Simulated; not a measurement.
The parent structure is Bi in the A7 type structure (space group R-3m, No. 166; a = 4.4724 Å, c = 11.2791 Å (hexagonal axes)).

All numbers come from plane-wave PAW DFT at the PBEsol-D3(BJ) level (unnamed code 420 eV), spin-orbit coupling left out.

Base values:

The shortest interatomic distance comes out as 3.062 Å and the c/a ratio comes out as 2.522.

It is then changed as follows: full substitution Bi → Sb; the structure is relaxed again.

Question: Estimate the effect on the shortest interatomic distance and c/a ratio.

Answer: The shortest interatomic distance drops by 0.152 Å, from 3.062 Å to 2.910 Å; the c/a ratio decreases by 0.011 (2.522 → 2.511).

Whether these cells are dynamically stable was not tested.
